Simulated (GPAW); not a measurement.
Density of states of YBiO2F2 (P-4m2, 6 atoms in the cell).

```yaml
crystal:
  lattice:
    - [3.94968, 0.00000, 0.00000]
    - [0.00000, 3.94968, 0.00000]
    - [0.00000, 0.00000, 5.64513]
  atoms:
    - { symbol: Y, position: [0.00000, 0.00000, 0.00000] }
    - { symbol: Bi, position: [0.50000, 0.50000, 0.50000] }
    - { symbol: O, position: [0.00000, 0.50000, 0.74563] }
    - { symbol: O, position: [0.50000, 0.00000, 0.25437] }
    - { symbol: F, position: [0.00000, 0.50000, 0.21962] }
    - { symbol: F, position: [0.50000, 0.00000, 0.78038] }
```

Method of the run: PBEsol, GPAW PAW datasets PBEsol (made by gpaw-setup) (plane waves; GPAW).

SCF settings: mode = pw; ecut = 900 eV; xc = PBEsol; kpts = 5 5 3; mesh shift (steps) = 0 0 0; occupations.name = fermi-dirac; occupations.width = 0 eV; nbands = -6; convergence.density = 1e-05 e/electron; convergence.energy = 1e-05 eV/electron; convergence.bands = -4; symmetry.symmorphic = false; symmetry.tolerance = 0.0005; maxiter = 120. Keys of the DOS step: dos_kpts = 12 12 8; dos_width = 0.05 eV.

The starting cell comes from a database of computed structures (which also holds hypothetical and non-ambient phases and stackings), without a prior relaxation at this level. Its lattice was rescaled by a random factor within 2.5 % of one. Spin-orbit coupling is off.

Total DOS (both spins), as means of the tabulated values in each energy bin; the zero is the program's Fermi level or highest filled level, and the curve is cut to this window:

(E (eV), states/eV/cell): (-7.75, 0.01); (-7.25, 0.61); (-6.75, 6.07); (-6.25, 13.0); (-5.75, 0.54); (-5.25, 3.12); (-4.75, 0.43); (-4.25, 0.47); (-3.75, 2.51); (-3.25, 7.46); (-2.75, 9.62); (-2.25, 0.15); (-1.75, 1.77); (-1.25, 2.07); (-0.75, 0.02); (-0.25, 0.00); (0.25, 0.00); (0.75, 0.00); (1.25, 0.06); (1.75, 0.19); (2.25, 1.26); (2.75, 2.97); (3.25, 3.48)

The gap on the SCF mesh is 2.47 eV.
